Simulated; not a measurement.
Start from La (space group P6_3/mmc, No. 194; a = 3.786 Å, c = 12.033 Å).

The other end (x = 1) is Cs (space group P6_3/mmc, No. 194; a model cell, its experimental status unchecked): 124.68 Å³/atom, gap zero; this end may not be an ambient phase.

Calculations: r2SCAN (PAW; 500 eV plane waves; scalar-relativistic without spin-orbit coupling).

Before the change:

The volume per atom comes out as 37.33 Å³ and the band gap is zero.

Modification: a fraction x = 0.125 of the La sites is given to Cs, ordered in a cell of 8 atoms (starting symmetry P-6m2) and fully relaxed.

Starting cell:

```yaml
crystal:
  lattice:
    - [-2.06177, -3.57110, 0.00000]
    - [-2.06177, 3.57110, 0.00000]
    - [0.00000, 0.00000, -26.21397]
  atoms:
    - { symbol: La, position: [0.00000, 0.00000, 0.00000] }
    - { symbol: La, position: [0.00000, 0.00000, 0.50000] }
    - { symbol: La, position: [0.00000, 0.00000, 0.75000] }
    - { symbol: La, position: [0.00000, 0.00000, 0.25000] }
    - { symbol: Cs, position: [0.66667, 0.33333, 0.87500] }
    - { symbol: La, position: [0.66667, 0.33333, 0.37500] }
    - { symbol: La, position: [0.33333, 0.66667, 0.62500] }
    - { symbol: La, position: [0.33333, 0.66667, 0.12500] }
```

Estimate the effect on the mixing energy.

The mixing energy amounts to +0.12 eV/atom (to 0.01 eV only: unlike meshes or grids) (against an end that may be hypothetical).

How does this affect the volume per atom?

The volume per atom increases by 3.70 Å³ to 41.03 Å³.

Estimate the effect on the band gap.

The band gap remains zero.

These are small ordered cells, not random alloys; other orderings at the same x differ. Stability against distortions was not tested. This is not the structure that Cs has at room temperature and ambient pressure.
